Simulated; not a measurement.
Consider this model of amorphous Si48N60.

```xyz
108
Lattice="10.9145 0.0000 0.0000 0.0000 10.9145 0.0000 0.0000 0.0000 10.9145" Properties=species:S:1:pos:R:3 pbc="T T T"
Si     3.2485     9.7048     9.6628
Si     5.6771    10.0441     3.0914
Si     5.7098     3.3801    10.5108
Si     7.1888     3.4888     6.0235
Si     0.3747     8.3888     9.7320
Si     0.6507     2.6517     7.9999
Si     3.6770     1.3558     3.6863
Si    10.2067     5.6237     9.3128
Si     0.8923     1.4577    10.8104
Si     1.3598     4.8698     3.3851
Si     7.9222     4.8907     3.1562
Si     0.7247     2.1168     4.7350
Si     3.2973     1.5596     6.5203
Si     3.1123     3.3250     1.2716
Si     5.3553     5.7650     1.3002
Si     7.5249     4.8749     8.6072
Si     3.6892     3.9485     3.5425
Si     5.7143     7.4256     9.4861
Si     6.6327     0.2964     0.1069
Si     8.1522    10.3695     3.7609
Si     4.6307     8.6824     1.0318
Si     0.1933     6.2365     1.2837
Si     8.9063     9.1517     1.1247
Si     0.2251     9.7451     3.6674
Si     3.0545     7.2036     5.9123
Si     3.2005     8.5099     3.7568
Si     7.5054     0.3225     6.5552
Si     4.7919     4.7393     7.9012
Si    10.1398     6.7683     4.4073
Si     5.8864     9.7048     8.3279
Si     4.4042    10.2261     5.8641
Si    10.7270     0.6287     2.0699
Si     6.5054     2.0888     4.1361
Si     0.1224     7.0997     7.0957
Si     8.1040     7.4291     7.6346
Si     4.3863     6.0856     3.4049
Si     8.1818    10.0038     9.4240
Si    10.3165    10.8825     8.3954
Si     5.6696     6.0774     6.0573
Si     8.3147     4.8049     0.6379
Si    10.0783     4.2569     6.7632
Si     7.1564     7.4129     4.4842
Si     3.2863     2.2017     9.2786
Si    10.6693     3.5403     2.0383
Si     1.6075     9.2457     1.1994
Si     4.3014     0.8072     0.6797
Si     1.7080     9.5687     7.2370
Si     9.8310     9.4655     6.0699
N      7.3867     3.6625     4.2668
N      8.6034     0.0727     7.9662
N      7.0749     8.9832     3.6234
N      2.9081     6.7952     4.1116
N      6.9646     1.7981     5.8553
N      1.5945     7.8999     6.5854
N      8.1911    10.5002     0.2633
N      0.3253     3.4078     3.6593
N      9.5418     8.0922     7.0297
N      2.4464     1.8568     4.8986
N      8.6185    10.4941     5.4080
N      5.3731     7.2789     0.2682
N      6.9429     0.5961     3.2848
N      8.6597     6.1323     8.6574
N      3.8875     8.6335     5.3792
N      9.5972    10.1779     2.5438
N      0.8490    10.7993     0.8368
N      7.3802     4.0467    10.1872
N      3.3468     1.4629     1.9299
N      3.1190     9.1210     0.3821
N      5.9381     5.8458     8.7215
N      0.0200     2.7266     6.3145
N      1.7293     9.1933     2.9544
N      4.6532     3.3481     9.0309
N     10.7040     2.0759     1.1502
N      9.8316     5.6330     0.1003
N      4.6358     4.2829     0.6530
N      4.0359     6.0903     6.8186
N      9.9719     9.5229     9.4895
N      0.6539     7.8664     0.5443
N      3.0102    10.6434     6.8386
N      2.2709     2.6367    10.6813
N      7.1703     8.4269     8.7965
N      1.7146     9.3296     8.9900
N     10.4187     8.5632     4.6705
N      7.0273     7.1799     6.2865
N      8.3370     4.0577     7.1417
N      0.1876     6.2923     3.0718
N      5.4388    10.3257     1.1672
N      5.7628     6.3987     4.3652
N      0.1797    10.3494     6.9074
N      2.3616     2.3973     7.8326
N      5.7783     1.7968     0.3309
N      0.3380     6.8896     8.8288
N      0.1903     1.3499     9.1635
N      3.6351     0.5105     9.9408
N      4.8567     2.6186     3.8524
N     10.7767     4.2125     8.3926
N     10.6072     5.8112     5.9492
N      4.5985     8.7465     8.9662
N      7.0297     5.4134     1.6937
N      6.5159    10.8095     9.3997
N      1.1189     4.6731     1.5359
N      0.2472     0.6274     3.8041
N      4.4565    10.8005     4.1706
N      8.4950     6.3999     3.9695
N      4.5488     8.5937     2.7103
N      9.0455     4.0922     2.0527
N      5.9846    10.2478     6.7145
N      5.8069     4.3850     6.5441
```

Level of theory: PBE, scalar-relativistic without spin-orbit coupling (plane waves to 420 eV, PAW). The usual formal charges leave 12 electrons over, so the level spacing at the Fermi energy parts defect or band states and needn't be the band gap.

It comes from a melt-quench run on a machine-learned potential (CHGNet), relaxed afterwards by DFT. N atoms were pushed apart under 1.9 Å during the dynamics, to hinder bonds among them. The hot cell started wider than the set density and was brought back towards it in steps. It is the lowest in DFT energy of 2 quenches. It is a model cell: composition and starting density were chosen by hand, and all elements were melted together. No dispersion term was used. Its density was set to 2.795 g/cm³. The simulated quench (nominally 150 K/ps over its main leg) is rapid and tends to freeze in more defects than a deposited or slowly cooled glass has. One small periodic cell is one sample of the glass; other quenches scatter about these values. The volume was held where the preparation left it, at a PBE pressure of -4.2 GPa (tension). Stress components on the final sampling reach 6.2 GPa.

Cut-offs for bonds: Si-Si 2.60 Å, Si-N 2.12 Å, N-N 1.70 Å. Two cations that share two anions don't count as bonded, nor two that share one unless they lie closer than Si-Si 2.38 Å.

Give the coordination numbers, mean bond lengths and angles.


| Item | Result |
|---|---|
| Mean coordination of Si by anions | 3.81 (1 with 1, 2 with 2, 4 with 3, 39 with 4, 2 with 5); 8 close contacts or bonds to cations besides |
| Mean coordination of N | 3.05 (57 with 3, 3 with 4) |
| Mean Si-N bond | 1.785 Å (spread 0.058 Å, 183 counted) |
| Mean Si-Si bond | 2.381 Å (spread 0.096 Å, 4 counted) |
| Bond angle at Si | mean 108.8°, spread 14.4° |
| Bond angle at N | mean 116.3°, spread 17.3° |

Counting Si-Si bonds as well as Si-N bonds, which atoms depart from the most common coordination of their element?

Si2 has 5 (N103 1.80 Å, N51 1.83 Å, N105 1.88 Å, N61 1.95 Å, N87 1.96 Å); Si13 has 3 (N90 1.82 Å, N58 1.86 Å, N79 1.88 Å); Si23 has 2 (N55 1.75 Å, N64 1.88 Å); Si37 has 5 (N50 1.81 Å, N55 1.82 Å, N100 1.85 Å, N77 1.85 Å, N81 1.98 Å); N64 has 4 (Si32 1.83 Å, Si23 1.88 Å, Si20 1.90 Å, Si24 1.96 Å); N81 has 4 (Si35 1.79 Å, Si30 1.87 Å, Si18 1.90 Å, Si37 1.98 Å); N87 has 4 (Si19 1.83 Å, Si21 1.84 Å, Si46 1.87 Å, Si2 1.96 Å).
